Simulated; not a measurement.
Base system: PbTiO3 in the cubic perovskite structure (space group Pm-3m, No. 221; a = 3.9665 Å).

Method: PBE (PAW, without spin-orbit coupling), earlier PAW set.

Before the change:

Band gap: 1.66 eV

Now apply this change: an isotropic linear strain of −1.05 %; the atoms relax in the strained cell.

Problem. Estimate the effect on the energy relative to the base, hole mass and band gap.

Solution. The energy grows by 6.9 meV/atom; the hole mass amounts to 0.23 mₑ along k, 0.76 mₑ across (at X); the band gap falls by 0.037 eV (1.66 eV → 1.63 eV).

With Pb present, leaving out spin-orbit coupling can change the band edges. Effective masses come from finite differences of ±0.01 Å⁻¹. Along k means along the line from Γ to the band edge. Stability against distortions was not tested. The final runs are not spin-polarised. Many cubic perovskites are stable only at high temperature; tilts and polar distortions were not tested. This is not the structure that PbTiO3 has at room temperature and ambient pressure.
